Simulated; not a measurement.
Hypothetical P6_422 SiC, carrier doping

Start from SiC (space group P6_422, No. 181; a = 3.0850 Å, c = 7.0617 Å; a hypothetical phase, not in the database extracts checked).

Carriers are added at fixed cell with a uniform background; the Fermi–Dirac width is that of 300 K.

Levels (PAW): PBE (420 eV, without spin-orbit coupling); PBEsol (420 eV, without spin-orbit coupling).

The base cell above is that of PBE; each level relaxes its own structures.

```tsv
case	gap between the host's bands, PBE	gap between the host's bands, PBEsol
electrons 2.0×10^21 cm⁻³	0.86 eV	0.76 eV
electrons 7.0×10^21 cm⁻³	0.84 eV	0.75 eV
electrons 1.0×10^22 cm⁻³	0.84 eV	0.75 eV
electrons 2.0×10^22 cm⁻³	0.80 eV	0.72 eV
holes 2.0×10^21 cm⁻³	0.90 eV	0.80 eV
holes 7.0×10^21 cm⁻³	0.99 eV	0.89 eV
holes 1.0×10^22 cm⁻³	1.03 eV	0.93 eV
holes 2.0×10^22 cm⁻³	1.20 eV	1.09 eV
```

PBE lies above PBEsol in every row, by about 0.1 eV. They put the cases in the same order.

Carriers are added with a uniform compensating background; total energy and stress of such cells depend on the potential's zero and are not compared; many-body gap narrowing is missing at this level. Whether these cells are dynamically stable was not tested. The base started in P3_121 and relaxed to P6_422 at this level.
